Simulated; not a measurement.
A computed series for PtSe2: response to strain

The parent structure is PtSe₂ in the CdI2 type structure (space group P-3m1, No. 164; layered; relaxed with 0.1 eV smearing).

```
PtSe2
1.0
    3.73853     0.00000     0.00000
   -1.86927     3.23766     0.00000
    0.00000     0.00000     4.63504
Pt Se
1 2
Direct
  0.00000   0.00000   0.00000
  0.33333   0.66667   0.27201
  0.66667   0.33333   0.72799
```

Cartesian axes are those of the cell as printed.

Strains are applied to the cell and any free atomic positions relax; under biaxial strain the out-of-plane vector relaxes too.

Computed with an electronic-structure code, PBEsol-D3(BJ), PAW, cutoff 420 eV, spin-orbit coupling left out.

Candidates:
(a) biaxial strain −2.50 %, plane normal [001], relaxed out of plane
(b) biaxial strain −0.50 %, plane normal [001], relaxed out of plane
(c) biaxial strain +3.00 %, plane normal [001], relaxed out of plane
(d) biaxial strain +1.50 %, plane normal [001], relaxed out of plane
(e) biaxial strain −3.00 %, plane normal [001], relaxed out of plane

Problem. Order them by out-of-plane strain, highest first.

Solution. (e) biaxial strain −3.00 %, plane normal [001], relaxed out of plane (+4.10 %), (a) biaxial strain −2.50 %, plane normal [001], relaxed out of plane (+3.37 %), (b) biaxial strain −0.50 %, plane normal [001], relaxed out of plane (+0.64 %), (d) biaxial strain +1.50 %, plane normal [001], relaxed out of plane (-1.86 %), (c) biaxial strain +3.00 %, plane normal [001], relaxed out of plane (-3.65 %)

Stability against distortions was not tested. All final runs are without spin polarisation.
